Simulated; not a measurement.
Take SiC in the zinc blende structure (space group F-43m, No. 216; a = 4.380 Å) as the base.

(Cell as relaxed with PBE.)

Levels (PAW): PBE (420 eV, no spin-orbit coupling); PBEsol (420 eV, no SOC).

Each level relaxes its own structure.

| base | PBE | PBEsol |
|---|---|---|
| volume per atom | 10.50 Å³ | 10.34 Å³ |
| lattice parameter a | 4.380 Å | 4.357 Å |
| band gap | 1.37 eV | 1.24 eV |

It is then changed as follows: Al takes the place of Si on all its sites; the structure is relaxed again.

```json
[
 {"quantity": "volume per atom", "PBE": "12.62 Å³", "PBEsol": "[?]"},
 {"quantity": "band gap", "PBE": "zero", "PBEsol": "[?]"}
]
```

**Question.** Given the PBE results, estimate those of PBEsol.

**Answer.** 
- volume per atom, PBEsol: 12.40 Å³
- band gap, PBEsol: zero

PBE's volume per atom lies 0.22 Å³ above PBEsol's (1.8 %); the two agree on the band gap. Neither level is exact; PBEsol is the comparison here, not a measurement.

No phonon test of stability was made. As relaxed here, AlC is a hypothetical phase, not in the database extracts checked. All final runs are without spin polarisation. An odd electron count without spin: AlC.
